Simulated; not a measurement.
System: NaNbO3 (Pm-3m, No. 221, 5 atoms in the cell; start mp-3136; high-temperature phase). Method: PBE0 (plane waves, PAW).

Input:

Input:
```yaml
crystal:
  lattice:
    - [3.9444819385, 0.0, 0.0]
    - [0.0, 3.9444819385, 0.0]
    - [0.0, 0.0, 3.9444819385]
  atoms:
    - { symbol: Na, position: [0.0, 0.0, 0.0] }
    - { symbol: Nb, position: [0.5, 0.5, 0.5] }
    - { symbol: O, position: [0.5, 0.5, 0.0] }
    - { symbol: O, position: [0.0, 0.5, 0.5] }
    - { symbol: O, position: [0.5, 0.0, 0.5] }
basis:
  ecutwfc: 460
  ecutrho_ratio: 4
  xc_grid: 2
kpoints:
  mp_grid: { grid: [6, 6, 6] }
hamiltonian:
  xc: pbe0
  dispersion: none
  pseudopotentials: { paw: { folder: ./paw }, kind: paw }
scf:
  occupations: { method: fermi_dirac, width: 0.01 }
  convergence: { dr2_threshold: 0.0000000005 }
output:
  forces: true
  stress: true
  eigenvalues: true
```

Problem. How many irreducible k-points, plane waves at Γ does the program set up, and what pressure does the run end with?

Solution. 20 irreducible k-points, 1357 plane waves at Γ; P = -1.85 GPa, so the cell is stretched on average and its volume would shrink at this level.

Output (set-up and result lines):

```
WARN output.stress: scf.exx.energy_threshold = 1e-6 eV is looser than the 5e-8 eV advised for a stress under a hybrid functional (1e-8 eV for each atom of the …
Crystal: 5 atoms, lattice volume = 61.372 Å³
Basis set: ecut = 460 eV, 1357 PW (Γ), exchange–correlation on 60×60×60 points (8 copies of the dense FFT grid, shifted against one another)
Bands: 25, of which v1, the nominal top of the filled ones, is band 20 counted from 1 (19 counted from 0)
Symmetry: 48 space group operations
Space group: Pm-3m (ITA 221), of the structure as read, at distance tolerance 3.9e-5 Å
k-points: 20 of 216
Initial density: superposition of atomic densities (chi_scale 0.1, normalization cell, long waves kept (reshape's long-wave potential 0.01 eV rms))
Functional: x = pbe(κ = 0.804, μ = 0.2195149727645171), c = pbe(β = 0.06672455060314922), warm-up for x = 0.75 pbe(κ = 0.804, μ = 0.2195149727645171) + 0.25 exact, c = pbe(β = 0.06672455060314922)
SCF iter   1: F=—  HF=-7747.224775 eV  |F-HF|=—  |Δ(HF+E_count)|=         —  Δρ=9.33e-2  dr2=5.22e0
SCF iter   2: F=—  HF=-7746.032243 eV  |F-HF|=—  |Δ(HF+E_count)|=    1.19e0  Δρ=3.33e-2  dr2=5.64e-1
  ...
Crystal: 5 atoms, lattice volume = 61.372 Å³
Initial density: handed on by an earlier stage of this run
Functional: x = 0.75 pbe(κ = 0.804, μ = 0.2195149727645171) + 0.25 exact, c = pbe(β = 0.06672455060314922)
Crystal: 5 atoms, lattice volume = 61.372 Å³
SCF iter   4: F=—  HF=-7747.730530 eV  |F-HF|=—  |Δ(HF+E_count)|=   9.15e-8  Δρ=5.64e-6  dr2=1.25e-8
SCF iter   5: F=-7747.730530 eV  HF=-7747.730530 eV  |F-HF|=7.28e-11  |Δ(HF+E_count)|=   4.39e-9  Δρ=4.67e-7  dr2=2.40e-10
SCF 3 converged in 5 iterations: F = -7747.730530 eV  dr2 = 2.40e-10
Free energy (F): -7747.730530 eV
Internal energy: -7747.730530 eV  (E = F + TS)
E sigma→0 (E₀):  -7747.730530 eV
Fermi energy:    7.799140 eV
--- Forces (eV/Å), atoms counted from 1 ---
  atom   1  Na    -0.00000000     0.00000000    -0.00000000
  atom   2  Nb     0.00000000    -0.00000000     0.00000000
  atom   3  O      0.00000000    -0.00000000     0.00000000
  atom   4  O      0.00000000     0.00000000    -0.00000000
  atom   5  O      0.00000000    -0.00000000    -0.00000000
--- Stress (GPa, compression-positive) ---
       -1.851276      -0.000000      -0.000000
        0.000000      -1.851276       0.000000
        0.000000       0.000000      -1.851276
  P = ⅓ Tr σ = -1.8513 GPa (-18.513 kbar)
```

The PAW data were made under PBE.

Note: held by symmetry at 0 K, a high-temperature phase can be a saddle point. Note: cell and atoms aren't relaxed at this level (pressure -1.9 GPa).

A start named mp-… is a Materials Project structure, which need not be a measured phase.

The program is an electronic-structure code.
